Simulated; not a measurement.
# YOBr (P4/nmm, No. 129, 6 atoms in the cell; start mp-768906)

Computed with r²SCAN (PAW).

Numerical settings: plane-wave cutoff 560 eV, 10×10×4 k mesh (along the axes of the cell as run), Fermi–Dirac smearing 0.01 eV, scalar-relativistic PAW data made under PBE.

Cell (relaxed with PBE-D3(BJ)):

```cif
data_Br2O2Y2
_chemical_formula_sum 'Y2 Br2 O2'
_space_group_name_H-M_alt 'P 1'
_space_group_IT_number 1
_cell_length_a 3.83210
_cell_length_b 3.83210
_cell_length_c 8.19453
_cell_angle_alpha 90.000
_cell_angle_beta 90.000
_cell_angle_gamma 90.000
loop_
_space_group_symop_operation_xyz
  'x, y, z'
loop_
_atom_site_label
_atom_site_type_symbol
_atom_site_fract_x
_atom_site_fract_y
_atom_site_fract_z
_atom_site_occupancy
Y1 Y 0.00000 0.50000 0.13809 1
Y2 Y 0.50000 0.00000 0.86191 1
Br1 Br 0.00000 0.50000 0.66252 1
Br2 Br 0.50000 0.00000 0.33748 1
O1 O 0.00000 0.00000 0.00000 1
O2 O 0.50000 0.50000 0.00000 1
```

```yaml
band_gap: 4.96 eV
```

Note: cell and atoms aren't relaxed at this level (largest force component 0.08 eV/Å, pressure 0.8 GPa).

Spin–orbit coupling is not included.

It cost very roughly 100 core-seconds of CPU time.

A start named mp-… is a Materials Project structure, which need not be a measured phase.

The program is a quantum-chemistry and plane-wave code.
